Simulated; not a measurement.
Reference: TlBr (Fm-3m), PBEsol with spin-orbit coupling, rigid bands (plane waves, PAW); axes and stresses refer to this cell.

```
TlBr
1.0
    0.00000     3.27996     3.27996
    3.27996     0.00000     3.27996
    3.27996     3.27996     0.00000
Tl Br
1 1
Direct
  0.00000   0.00000   0.00000
  0.50000   0.50000   0.50000
```

The electron conductivity mass is 0.30 mₑ and the Seebeck coefficient, n-type 1e19 cm⁻³ is -259 μV/K. The band gap comes out as 1.60 eV.

| Change | electron conductivity mass | Seebeck coefficient, n-type 1e19 cm⁻³ | band gap |
|---|---|---|---|
| biaxial stress xx = yy = -2 GPa (compression positive) | 0.35 mₑ | -277 μV/K | ? |
| biaxial stress xx = yy = 1 GPa (compression positive) | 0.29 mₑ | -253 μV/K | 1.48 eV |
| hydrostatic pressure -2 GPa | ? | ? | 2.05 eV |
| hydrostatic pressure 10 GPa | 0.154 mₑ | ? | 0.32 eV |
| hydrostatic pressure 2 GPa | 0.27 mₑ | -243 μV/K | 1.26 eV |
| hydrostatic pressure 5 GPa | 0.23 mₑ | -222 μV/K | 0.86 eV |

Problem. Complete the blanks.

Solution. 
- biaxial stress xx = yy = -2 GPa (compression positive), band gap: 1.88 eV
- hydrostatic pressure -2 GPa, electron conductivity mass: 0.37 mₑ
- hydrostatic pressure -2 GPa, Seebeck coefficient, n-type 1e19 cm⁻³: -283 μV/K
- hydrostatic pressure 10 GPa, Seebeck coefficient, n-type 1e19 cm⁻³: -179 μV/K

Masses are for dilute carriers at 300 K, harmonic means over directions unless an axis is named. Seebeck coefficients are for the stated density at 300 K, with one relaxation time for all states and whether or not that doping can be reached. Stresses and pressures are the targets of the relaxation.  The structure type is held under load, also where the real crystal would transform.

TlBr (Fm-3m) is not the form stable at room temperature and pressure; it is a metastable, high-pressure, high- or low-temperature or hypothetical form.
